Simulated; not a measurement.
**Ga2O3: pressure series**

The parent structure is Ga$_{2}$O$_{3}$ (space group C2/m, No. 12; a = 12.455 Å, b = 3.083 Å, c = 5.878 Å, α = 90.00°, β = 103.70°, γ = 90.00°).

Cell and atoms are relaxed at each pressure.

Computed with plane-wave PAW DFT at the PBE level (unnamed code 420 eV), scalar-relativistic without spin-orbit coupling.

Two rows of this table had their results exchanged by mistake.

```tsv
pressure	volume per atom (Å³)	shortest distance (Å)	band gap
pressure −2 GPa	11.11	1.865	1.91 eV
pressure −1 GPa	11.04	1.862	1.96 eV
pressure 0.9 GPa	10.90	1.856	2.05 eV
pressure 2.1 GPa	10.82	1.852	2.11 eV
pressure 4.5 GPa	10.67	1.846	2.22 eV
pressure 9 GPa	10.41	1.836	2.41 eV
pressure 15 GPa	9.14	1.816	3.03 eV
pressure 22.5 GPa	9.43	1.832	2.84 eV
pressure 30 GPa	10.09	1.824	2.65 eV
```

Which two?

The rows for pressure 15 GPa and pressure 30 GPa: the volume has to fall with pressure, so 10.09 Å³ belongs to pressure 15 GPa and 9.14 Å³ to pressure 30 GPa.

Load acts through the strain it causes; cell and atoms are relaxed under it. Stability against distortions was not tested. Between 15 and 22.5 GPa the volume drops abruptly and the shortest distance grows: the cell has collapsed into a denser structure with the same space group, so the results at 22.5 and 30 GPa no longer belong to the parent structure merely compressed. Other high-pressure phases were not computed.
